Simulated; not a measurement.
Terminations of the (0001) surface of hcp Hf, measured from the surface 'clean 1x1'. Atoms come from or go to: Cr: bcc Cr, antiferromagnetic, Cu: fcc Cu, Ge: germanium, Hf: hcp Hf, Os: hcp Os, Pd: fcc Pd, Re: hcp Re, Ta: bcc Ta, Zr: hcp Zr. ΔE is the energy of forming the row's surface from that one (negative: more stable at these reservoirs); the vacuum level's shift is aligned on the shared bottom. No zero-point or thermal terms. These are constructed structures in small cells; real faces may alloy, dewet or reconstruct in larger ones, and not all known structures of the face are among them. Slabs of about 12 Å with all that they carry, Fermi-Dirac smearing of 0.1 eV. Bottom of the slabs: a bare face, its two planes held. Relaxed from the named starts with such symmetry as they have, on meshes of like density; energies extrapolated to zero smearing; no spin-orbit coupling, no U. Spin-polarised runs, if any, are marked in brackets, and their order is one that fits the cell; the others ran without spin. A dash marks a value that is undefined for that row (no clear gap, or no work function of a gapped slab) or was not read reliably on its mesh.

Computed with PBE (plane waves to 420 eV, PAW).

```tsv
surface	atoms added per 1x1	ΔE per 1x1 (eV)	shift of the vacuum level (eV)	work function (eV)
a pseudomorphic layer of Os in the host's stacking	+1 Os	___	-0.09	4.24
a pseudomorphic layer of Cr in the host's stacking [spin, 3.5 μB a cell]	+1 Cr	0.95	-0.86	3.47
one row in 4 of the top plane missing	-0.25 Hf	0.18	-0.57	3.76
a pseudomorphic layer of Re in the host's stacking	+1 Re	___	0.08	4.41
a layer of Ge in place of the second plane	+1 Ge, -1 Hf	-0.61	-0.08	4.26
a layer of Pd in place of the second plane	-1 Hf, +1 Pd	___	-0.26	4.08
a pseudomorphic layer of Ta in the host's stacking	+1 Ta	___	0.16	4.49
a pseudomorphic layer of Zr in the host's stacking	+1 Zr	-0.08	-0.09	4.24
a pseudomorphic layer of Cu in the host's stacking	+1 Cu	___	-0.70	3.63
```

Q: Complete the blanks.

A: 
- a pseudomorphic layer of Os in the host's stacking, ΔE per 1x1 (eV): 0.63
- a pseudomorphic layer of Re in the host's stacking, ΔE per 1x1 (eV): 1.23
- a layer of Pd in place of the second plane, ΔE per 1x1 (eV): -0.58
- a pseudomorphic layer of Ta in the host's stacking, ΔE per 1x1 (eV): 0.82
- a pseudomorphic layer of Cu in the host's stacking, ΔE per 1x1 (eV): -0.12
